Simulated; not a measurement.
## A computed series for Cd: element substitutions

Start from Cd in the hcp (Mg type) structure (space group P6_3/mmc, No. 194; a = 2.946 Å, c = 5.603 Å).

Each row replaces one element on all its sites; cell and atoms are relaxed.

The values are results of PBEsol (PAW, without spin-orbit coupling), not measurements.

Candidates:
(a) Cd → Cu
(b) Cd → Hg
(c) Cd → Al

Before the change:

The density comes out as 8.87 g/cm³.

Problem. Order them by density, lowest first.

Solution. (c) Cd → Al (2.75 g/cm³), (a) Cd → Cu (9.32 g/cm³), (b) Cd → Hg (13.87 g/cm³)

A substituted structure can be a hypothetical phase: it was relaxed in the symmetry of its start and not tested for stability. No spin polarisation for Cu.
